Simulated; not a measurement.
# A constructed model of the (100) surface of fcc Ir, a pseudomorphic layer of Ru in the host's stacking (bottom of the slab: a bare face, its two planes held)

All values below come from PBE (plane waves to 420 eV, PAW).

Set-up: 7 atoms, 12.0 Å thick at the start; mesh 14x14x1; 0.1 eV smearing; dipole correction on; 2 atoms held, the rest relaxed; start symmetry kept, larger cells not searched; no spin, no spin-orbit, no U. It is one candidate, not shown to be the stable structure of the face.

- work function of the top face = 5.00 eV
- energy released by relaxation = 0.74 eV (from a guessed start with the Ru layer 0.46 Å further out than where it settles, so not a property of the surface)
- cost = very roughly 4 core-minutes
